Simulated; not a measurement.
Start of a relaxation of SnS2 on HfS2 (HfS2 octahedral (1T); SnS2 octahedral (1T); facing atoms over hollows or bridges; layers strained to one cell):

```
CELL_PARAMETERS angstrom
      3.61773     0.00000     0.00000
     -1.80887     3.13305     0.00000
      0.00000     0.00000    26.96000
ATOMIC_POSITIONS crystal
  S  0.66667 0.33333 0.33383
  Hf 0.00000 0.00000 0.38761
  S  0.33333 0.66667 0.44139
  S  0.66667 0.33333 0.55638
  Sn 0.00000 0.00000 0.61128
  S  0.33333 0.66667 0.66617
```

Method: PBE (plane waves to 420 eV, PAW). Spin–orbit coupling is left out. Its k-point mesh 9×9×1, Fermi–Dirac width 0.01 eV. A dipole correction is on.

Without a dispersion term the force test is met over a range of spacings. Held fixed: the whole cell; free forces relaxed under 0.012 eV/Å.

Problem. What does it relax into, and how much energy is released?

Solution. The energy falls by 0.038 eV, and the end has space group P3m1, which the start had and the run cannot lower; the largest move of an atom within the cell is 0.494 Å (S6).

```
CELL_PARAMETERS angstrom
      3.61773     0.00000     0.00000
     -1.80887     3.13305     0.00000
      0.00000     0.00000    26.96000
ATOMIC_POSITIONS crystal
  S  0.66667 0.33333 0.31608
  Hf 0.00000 0.00000 0.37030
  S  0.33333 0.66667 0.42452
  S  0.66667 0.33333 0.57269
  Sn 0.00000 0.00000 0.62859
  S  0.33333 0.66667 0.68449
```
